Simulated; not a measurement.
A structure of (ScAs)6/(KF)6 rock salt (001) superlattice on ScAs (ScAs held in this type, which need not be the stable form) off equilibrium:

```
CELL_PARAMETERS angstrom
      3.87812     0.00000     0.00000
      0.00000     3.87812     0.00000
      0.00000     0.00000    32.53561
ATOMIC_POSITIONS crystal
  Sc 0.00000 0.00000 0.00000
  As 0.50000 0.50000 0.00000
  Sc 0.50000 0.50000 0.08425
  As 0.00000 0.00000 0.08425
  Sc 0.00000 0.00000 0.16849
  As 0.50000 0.50000 0.16849
  Sc 0.50000 0.50000 0.25274
  As 0.00000 0.00000 0.25274
  Sc 0.00000 0.00000 0.33699
  As 0.50000 0.50000 0.33699
  Sc 0.50000 0.50000 0.42123
  As 0.00000 0.00000 0.42123
  K  0.00000 0.00000 0.50457
  F  0.50000 0.50000 0.50457
  K  0.50000 0.50000 0.58699
  F  0.00000 0.00000 0.58699
  K  0.00000 0.00000 0.66941
  F  0.50000 0.50000 0.66941
  K  0.50000 0.50000 0.75183
  F  0.00000 0.00000 0.75183
  K  0.00000 0.00000 0.83425
  F  0.50000 0.50000 0.83425
  K  0.50000 0.50000 0.91667
  F  0.00000 0.00000 0.91667
```

Level of theory: PBE (plane waves to 420 eV, PAW). Spin–orbit coupling is left out. Its k-point mesh 10×10×1, Fermi–Dirac width 0.05 eV.

### Question
What forces act on the atoms (eV/Å, in the order given), and what is the pressure?

### Answer
| atom | Fx | Fy | Fz |
|---|---|---|---|
| Sc1 | 0.000 | 0.000 | 0.030 |
| As2 | 0.000 | 0.000 | 1.329 |
| Sc3 | 0.000 | 0.000 | 0.092 |
| As4 | 0.000 | 0.000 | -0.149 |
| Sc5 | 0.000 | 0.000 | 0.010 |
| As6 | 0.000 | 0.000 | -0.004 |
| Sc7 | 0.000 | 0.000 | -0.010 |
| As8 | 0.000 | 0.000 | 0.004 |
| Sc9 | 0.000 | 0.000 | -0.092 |
| As10 | 0.000 | 0.000 | 0.149 |
| Sc11 | 0.000 | 0.000 | -0.030 |
| As12 | 0.000 | 0.000 | -1.329 |
| K13 | 0.000 | 0.000 | 1.889 |
| F14 | 0.000 | 0.000 | -0.656 |
| K15 | 0.000 | 0.000 | 0.015 |
| F16 | 0.000 | 0.000 | 0.049 |
| K17 | 0.000 | 0.000 | -0.001 |
| F18 | 0.000 | 0.000 | -0.004 |
| K19 | 0.000 | 0.000 | 0.001 |
| F20 | 0.000 | 0.000 | 0.004 |
| K21 | 0.000 | 0.000 | -0.015 |
| F22 | 0.000 | 0.000 | -0.049 |
| K23 | 0.000 | 0.000 | -1.889 |
| F24 | 0.000 | 0.000 | 0.656 |

Pressure: 0.37 GPa.
